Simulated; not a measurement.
Base system: GeSe in the GeS type structure (space group Pnma, No. 62; layered, stacked along the Cartesian x axis).

```
GeSe
1.0
   10.96162     0.00000     0.00000
    0.00000     3.87613     0.00000
    0.00000     0.00000     4.43143
Ge Se
4 4
Cartesian
  1.35076   0.96903   0.50469
  4.13005   2.90710   2.72040
  9.61086   2.90710   3.92674
  6.83157   0.96903   1.71103
  9.36695   0.96903   2.20861
  7.07548   2.90710   4.42432
  1.59467   2.90710   2.22282
  3.88614   0.96903   0.00710
```

Method: PBE-D3(BJ), without spin-orbit coupling, earlier PAW set.

Before the change:

```
Item        Value
--------  -------
Band gap  0.73 eV
```

Perturbation: a free-standing slab of 1 layer (4 atoms, 4 a layer) is cut normal to the stacking axis, with 15 Å of vacuum and the in-plane cell relaxed.

Task: What happens to the band gap?

Result: The band gap rises by 0.39 eV to 1.12 eV.

Task: How does this affect the excess energy per area of both faces?

Result: The excess energy per area of both faces (slab less bulk energy over the cell's area: twice a surface energy) amounts to 0.56 J/m².

Task: Estimate the effect on the gap character.

Result: The gap character amounts to indirect, Γ–Z (78 % along) → Γ–X (80 % along).

The excess energy carries the mismatch between the slab's and the bulk's meshes. No phonon test of stability was made. The program warned that a D3 coordination switch lies within reach, so dispersion energies are less smooth here. k-point labels follow each cell's own Brillouin zone.
